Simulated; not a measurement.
We consider BeSO4 (I-4, No. 82), described by PBE0 (PAW).

Settings: plane-wave cutoff 500 eV, 6×6×6 k mesh, gaussian smearing 0.02 eV, scalar-relativistic PAW data made under PBE.

Cell (relaxed with r²SCAN):

```
BeO4S
1.0
   -2.24645     2.24645     3.45754
    2.24645    -2.24645     3.45754
    2.24645     2.24645    -3.45754
Be S O
1 1 4
Direct
  0.25000   0.75000   0.50000
  0.00000   0.00000   0.00000
  0.25724   0.88656   0.90373
  0.11344   0.01718   0.37068
  0.98282   0.35350   0.09627
  0.64650   0.74276   0.62932
```

### Question
Give the computed band gap.

### Answer

* **band gap**: 9.92 eV (on the SCF k mesh)

Note: cell and atoms aren't relaxed at this level (largest force component 0.25 eV/Å, pressure -1.1 GPa).

The computed numbers hold no vibrational or temperature effects.

Cost on a shared machine: around 5 core-minutes (rough).
